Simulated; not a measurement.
MgB4 (Pnma, No. 62) was calculated with RPBE (PAW).

Run with plane-wave cutoff 520 eV, scalar-relativistic PAW data made under PBE.

Computed at the level's own relaxed cell.

### Question
Give the computed equilibrium volume per atom.

### Answer

* **equilibrium volume per atom**: 9.13 Å³/atom

Note: the bulk modulus comes from volumes at which shape and atoms were relaxed.

The computed numbers hold no vibrational or temperature effects.

Computing time: around 19 core-minutes (rough).
